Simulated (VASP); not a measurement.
**TlCl: stress against strain**

TlCl (CsCl type, Pm-3m, 29.506 Å³/atom and stress up to 0.04 GPa in the relaxed cell, cube axes along x, y and z) under an equal strain ε along x and y, with z held. PBE in VASP (plane waves, PAW), 480 eV, 8×8×8 Γ-centred mesh, Gaussian smearing 0.05 eV; ions are relaxed, or left where forces stay under 0.02 eV/Å, within the symmetry of each cell. Stress is positive for a compressed cell.

Here s stands for strain and y for stress xx.

| strain (%) | stress xx (GPa) |
|---|---|
| -3.00 | ? |
| -1.50 | 0.92 |
| -1.00 | 0.61 |
| -0.50 | 0.32 |
| 0.00 | 0.04 |
| 0.50 | -0.22 |
| 1.00 | -0.47 |
| 1.50 | -0.71 |

Taking a straight line for y over the 7 complete rows: Means: s 0, y 0.070. About the means, the sum of products is -3.7950 and the sum of squares of s is 7.0000; the slope is their ratio. Least squares gives y = 0.070 - 0.5421·s. Residuals (row less fit): 0.037, -0.002, -0.021, -0.030, -0.019, 0.002, 0.033; standard error 0.029 (degrees of freedom: 5). The slope gives the elastic constants C11 + C12 = 54 ± 1 GPa (± standard error of the fit, which holds the terms cut off).

Question: What does the fit predict for y at s = -3.00, and how far is the calculated value from it?

Answer: y = 0.070 - 0.5421 × (-3.0) = 1.696 GPa. The calculation gives 1.92 GPa, 0.224 GPa above the prediction (8.5 % of the range of y in the table). The row lies outside the fitted rows, so this is an extrapolation. From the scatter of the fitted rows alone, a prediction at this place has a standard error of 0.045 GPa, so the miss is 5.0 times that.

A polynomial of degree 2 through the 12 other runs of the series gives 1.90 there, so most of the miss is curvature that the fit leaves out. The primitive cell can neither tilt nor turn polar against its symmetry, as such crystals can under strain. Spin-orbit coupling is left out, which can shift these values for the heavy elements here. Rows are the converged runs of the series near zero and its far end, less any whose ions stayed unrelaxed beside relaxed ones; series whose fitted rows scatter by over a few per cent of the range, as at a crossing or softening among them, aren't shown in this form. Most that stay on the fit to the last digits aren't either.
